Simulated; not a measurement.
MgO in the rock salt type, held in plane at the (001) lattices of the compounds named, all in the rock salt type too (not the usual phase of ZnO or TaN), and relaxed along the normal at PBE; tensile side. Left out are strains over 5 %, unequal in-plane strains and gaps under 0.1 eV.

Levels used, each named beside its values: PBE (plane waves to 420 eV, PAW); HSE06 (plane waves to 420 eV, PAW). Geometries and values that name no level are of the first. Scalar-relativistic, without spin–orbit coupling; the runs are not spin-polarised; PBE gaps are too small against experiment. HSE06 ran on meshes of its own (7×7×5, 6×6×5); its edges and gaps are taken over the mesh and over extra points off it, mostly where PBE has its edges.

```
in-plane lattice of  in-plane strain (%)  HSE06 gap (eV)
-------------------  -------------------  --------------
ZnO -1 %                          0.7800            6.05
MgO +1 %                           1.000            6.02
ZnO                                1.800        withheld
TiC                                1.870            5.88
MgO +2 %                           2.000            5.86
MgO +3 %                           3.000            5.71
ZnO +2 %                           3.830            5.58
TaN                                3.900            5.57
ZnO +3 %                           4.850            5.42
```

**Question.** Fit y = a + b x to the rows shown by least squares, with x the second column and y the third, and predict the withheld row.

**Answer.** The fit gives a = 6.172 and b = -0.155, with a root-mean-square miss of 0.002 on the rows shown. At x = 1.800 it predicts 5.89; the run gives 5.90, a miss of -0.01.
